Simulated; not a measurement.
This input is the reference run, MoS2 in the 2H-MoS2 type structure (space group P6_3/mmc, No. 194; layered, stacked along the Cartesian z axis), computed with PBE-D3(BJ)/PAW, no spin-orbit coupling:

Input:
```yaml
crystal:
  lattice:
    - [3.1493747992, 0, 0]
    - [-1.5746873996, 2.7274385822, 0]
    - [0, 0, 12.0902866651]
  atoms:
    - { symbol: Mo, position: [0.3333333333, 0.6666666667, 0.25] }
    - { symbol: Mo, position: [0.6666666667, 0.3333333333, 0.75] }
    - { symbol: S, position: [0.3333333333, 0.6666666667, 0.6204911135] }
    - { symbol: S, position: [0.6666666667, 0.3333333333, 0.1204911135] }
    - { symbol: S, position: [0.6666666667, 0.3333333333, 0.3795088865] }
    - { symbol: S, position: [0.3333333333, 0.6666666667, 0.8795088865] }
basis: { ecutwfc: 420, ecutrho_ratio: 4, xc_grid: 2, fft_grid_basis: typed }
kpoints: { mp_grid: { grid: [12, 12, 3] } }
hamiltonian:
  xc: pbe
  dispersion: d3bj
  pseudopotentials: { kind: paw }
scf: { occupations: { method: fermi_dirac, width: 0.05 }, convergence: { dr2_threshold: 0.0000000006 } }
output: { forces: true, stress: true }
checkpoint: { write: state.ck, write_every: 1000 }
```

Problem. Write the input for this change: a free-standing slab of 2 layers (6 atoms, 3 a layer) is cut normal to the stacking axis, with 15 Å of vacuum and the in-plane cell relaxed.

Solution. 
Input:
```yaml
crystal:
  lattice:
    - [3.1493747992, 0, 0]
    - [1.5746873996, 2.7274385822, 0]
    - [0, 0, 24.1767424595]
  atoms:
    - { symbol: S, position: [0.6666666667, 0.6666666667, 0.3102154896] }
    - { symbol: Mo, position: [0.3333333333, 0.3333333333, 0.3749801934] }
    - { symbol: S, position: [0.6666666667, 0.6666666667, 0.4397448972] }
    - { symbol: S, position: [0.3333333333, 0.3333333333, 0.5602551028] }
    - { symbol: Mo, position: [0.6666666667, 0.6666666667, 0.6250198066] }
    - { symbol: S, position: [0.3333333333, 0.3333333333, 0.6897845104] }
basis: { ecutwfc: 420, ecutrho_ratio: 4, xc_grid: 2, fft_grid_basis: typed }
kpoints: { mp_grid: { grid: [12, 12, 1] } }
hamiltonian:
  xc: pbe
  dispersion: d3bj
  pseudopotentials: { kind: paw }
scf: { occupations: { method: fermi_dirac, width: 0.05 } }
relax: { f_tol: 0.01, max_steps: 60, cell: { stress_tol: 0.02, fix: [c, alpha, beta] } }
output: { forces: true, stress: true }
checkpoint: { write: state.ck, write_every: 1000 }
```
This is the input that was run; other choices of cell and start would serve too.

Stability against distortions was not tested.
